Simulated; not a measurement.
KNbO3: pressure series

Take KNbO$_{3}$ (space group P4mm, No. 99) as the base.

```yaml
crystal:
  lattice:
    - [3.96946, 0.00000, 0.00000]
    - [0.00000, 3.96946, 0.00000]
    - [0.00000, 0.00000, 4.06675]
  atoms:
    - { symbol: Nb, position: [0.50000, 0.50000, 0.44851] }
    - { symbol: K, position: [0.00000, 0.00000, 0.93368] }
    - { symbol: O, position: [0.50000, 0.50000, 0.90579] }
    - { symbol: O, position: [0.50000, 0.00000, 0.40901] }
    - { symbol: O, position: [0.00000, 0.50000, 0.40901] }
```

Cell and atoms are relaxed at each pressure.

The values are results of PBEsol/PAW, without spin-orbit coupling, not measurements.

| pressure (GPa) | volume per atom (Å³/atom) |
|---|---|
| -2 | 13.035 |
| 0 | 12.816 |
| 0.3 | ? |
| 0.7 | 12.749 |
| 1.5 | 12.679 |
| 3 | 12.558 |
| 5 | 12.413 |
| 7.5 | 12.252 |
| 10 | 12.106 |

### Question
Fit the third-order Birch–Murnaghan form P(V) = (3B₀/2)[(V₀/V)^(7/3) − (V₀/V)^(5/3)]·[1 + (3/4)(B₀′ − 4)((V₀/V)^(2/3) − 1)] (squares taken in P) to the rows shown and predict the withheld row.

### Answer
Least squares on the printed values gives V₀ = 12.818 Å³/atom, B₀ = 132 GPa, B₀′ = 10.5; this predicts 12.789 Å³/atom, and the run gives 12.786 Å³/atom, 0.003 lower.

Load acts through the strain it causes; cell and atoms are relaxed under it. Whether these cells are dynamically stable was not tested. Competing high-pressure phases were not computed. This is not the structure that KNbO3 has at room temperature and ambient pressure.
